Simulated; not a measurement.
Take Te (space group P3_121, No. 152; a = 4.5209 Å, c = 5.9543 Å; made of chains) as the base. Axes: x lies along a and z along c of the hexagonal cell.

Level of theory: DFT with PBE, PAW potentials and a 420 eV plane-wave cutoff, no spin-orbit coupling.

Strains are applied to the cell and any free atomic positions relax.

One change was made to it. Results:

The energy increases by 1.9 meV/atom; the largest internal atomic displacement is 0.020 Å.

Task: Which of these changes matches the shifts?
(A) strain tensor (xx, yy, zz, yz, xz, xy) = (+0.27, +0.85, −0.88, −0.70, +0.79, −0.17) %
(B) isotropic strain +2.90 %
(C) isotropic strain +5.92 %
(D) isotropic strain +3.82 %

Result: A, strain tensor (xx, yy, zz, yz, xz, xy) = (+0.27, +0.85, −0.88, −0.70, +0.79, −0.17) %. For comparison, the energy relative to the base in the other runs: isotropic strain +2.90 % gives +16 meV/atom; isotropic strain +3.82 % gives +26 meV/atom; isotropic strain +5.92 % gives +56 meV/atom.

Stability against distortions was not tested. No dispersion term is included, though the crystal is made of layers, chains or molecules, so its spacings can come out too wide.
